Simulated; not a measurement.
A self-consistent single point of SnO2 (Cmm2, 6 atoms in the cell) with the unnamed code.

Method of the run: PBE, harder PAW files (source: dft) (plane waves; the unnamed code).

```yaml
crystal:
  lattice:
    - [4.72578, 0.00000, 0.00000]
    - [0.00000, 4.72578, 0.00000]
    - [0.00000, 0.00000, 3.18043]
  atoms:
    - { symbol: Sn, position: [0.00000, 0.00000, 0.01572] }
    - { symbol: Sn, position: [0.50000, 0.50000, 0.50000] }
    - { symbol: O, position: [0.30700, 0.30700, 0.00000] }
    - { symbol: O, position: [0.80700, 0.19300, 0.50000] }
    - { symbol: O, position: [0.19300, 0.80700, 0.50000] }
    - { symbol: O, position: [0.69300, 0.69300, 0.00000] }
```

Reference input (self-consistent single point, DFT, PBE, plane waves, PAW files): basis.ecutwfc = 420 eV; kpoints.mp_grid.grid = 5 5 8; hamiltonian.xc = pbe; hamiltonian.pseudopotentials = {kind: paw} (the program's default PAW files); scf.occupations.method = fermi_dirac; scf.occupations.width = 0.01 eV. This run's input differs from it in these lines:

Unnamed-code input:
```diff
@@ -14,3 +14,3 @@
 basis:
-  ecutwfc: 420.0
+  ecutwfc: 1395.0
 kpoints:
@@ -19,3 +19,3 @@
   xc: pbe
-  pseudopotentials: { paw: { folder: ./paw }, kind: paw }
+  pseudopotentials: { kind: paw, source: dft }
 scf:
```

Log, with long lists cut:

```
SCF iter   1: F=—  HF=-21720.909795 eV  |F-HF|=—  |Δ(HF+E_count)|=         —  Δρ=8.60e-2  dr2=3.51e0  ethr=3.10e-3  ⟨swp⟩=6.1  Hψ=7217  notcnv=0
all-band conjugate gradients solve this SCF's bands
preconditioner: auto → Resta (q_TF=auto, 2.709 Å⁻¹)
SCF iter   2: F=—  HF=-21719.973270 eV  |F-HF|=—  |Δ(HF+E_count)|=   9.37e-1  Δρ=3.90e-2  dr2=5.71e-1  ethr=3.10e-3  ⟨swp⟩=2.2  Hψ=3584  notcnv=0  defer=118
   [... lines left out ...]
SCF iter   6: F=—  HF=-21719.924806 eV  |F-HF|=—  |Δ(HF+E_count)|=   6.97e-4  Δρ=2.99e-4  dr2=4.70e-5  ethr=7.22e-7  ⟨swp⟩=2.0  Hψ=2752  notcnv=0  defer=118
SCF iter   7: F=—  HF=-21719.924682 eV  |F-HF|=—  |Δ(HF+E_count)|=   1.24e-4  Δρ=1.88e-4  dr2=1.94e-5  ethr=6.92e-8  ⟨swp⟩=2.0  Hψ=2565  notcnv=0  defer=118
SCF iter   8: F=—  HF=-21719.924681 eV  |F-HF|=—  |Δ(HF+E_count)|=   5.30e-7  Δρ=4.34e-5  dr2=1.13e-6  ethr=2.85e-8  ⟨swp⟩=2.0  Hψ=2185  notcnv=0  defer=118
SCF iter   9: F=-21719.924682 eV  HF=-21719.924682 eV  |F-HF|=4.84e-10  |Δ(HF+E_count)|=   3.94e-7  Δρ=8.07e-6  dr2=3.97e-8  ethr=1.47e-10  ⟨swp⟩=10.3  Hψ=8959  notcnv=0
SCF 1 converged in 9 iterations: F = -21719.924682 eV  dr2 = 3.97e-8
Free energy (F): -21719.924682 eV
Internal energy: -21719.924682 eV  (E = F + TS)
E sigma→0 (E₀):  -21719.924682 eV
Fermi energy:    11.932724 eV
--- Forces (eV/Å), atoms counted from 1 ---
  atom   1  Sn    -0.00000000     0.00000000    -1.12381879
  atom   2  Sn    -0.00000000    -0.00000000     0.01120597
  atom   3  O     -0.20425039    -0.20425039     0.01138436
  atom   4  O     -0.24534314     0.24534314     0.54490723
  atom   5  O      0.24534314    -0.24534314     0.54490723
  atom   6  O      0.20425039     0.20425039     0.01138436
--- Stress (GPa, compression-positive) ---
       11.739388      -0.212510      -0.000000
       -0.212510      11.739388      -0.000000
       -0.000000      -0.000000      15.119042
  P = ⅓ Tr σ = 12.8659 GPa (128.659 kbar)
  The stress holds the Pulay correction. Without it, at fixed plane waves, as pw.x and ABINIT print it: P = 12.8640 GPa
```

The run converged in 9 iterations. Against the reference run the pressure hardly changes (12.89 to 12.87 GPa), the largest force moves little (1.126 to 1.124 eV/Å) and the gap on the mesh moves little (1.362 to 1.366 eV).

The starting cell has typed, rounded lattice constants, without a prior relaxation at this level. Its lattice was rescaled by up to half a per cent. One atom was moved a little off its site on purpose. Forces in this geometry exceed 1 eV/Å. The unnamed code's pressure includes its estimate of the finite-basis (Pulay) stress.

Cost on one core of a shared machine: roughly 60 s.
